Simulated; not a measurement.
ZnCu2GeS4: pressure series

Base system: ZnCu$_{2}$GeS$_{4}$ (space group I-4, No. 82; a = 5.360 Å, c = 10.650 Å).

Cell and atoms are relaxed at each pressure.

Level of theory: plane-wave PAW DFT at the PBE level (unnamed code 420 eV), without spin-orbit coupling.

Notes on the quantities. enthalpy: H = E + PV relative to the base's energy.

| change | enthalpy | electron mass | gap character |
|---|---|---|---|
| base | – | 0.10 mₑ along c, 0.11 mₑ across (at Γ) | direct at Γ |
| pressure 3 GPa | +0.35 eV/atom | [?] | direct at Γ |
| pressure 7 GPa | +0.80 eV/atom | 0.15 mₑ (at Γ) | direct at Γ |
| pressure 15 GPa | +1.65 eV/atom | 0.19 mₑ (at Γ) | direct at Γ |
| pressure 30 GPa | +3.13 eV/atom | – | indirect, Γ → X |

### Question
Fill in the withheld entries from the trend.

### Answer

- pressure 3 GPa, electron mass: 0.12 mₑ along c, 0.13 mₑ across (at Γ)

Load acts through the strain it causes; cell and atoms are relaxed under it. Effective masses come from finite differences of ±0.01 Å⁻¹. Whether these cells are dynamically stable was not tested. No other phases were tried under pressure. The final runs are not spin-polarised.
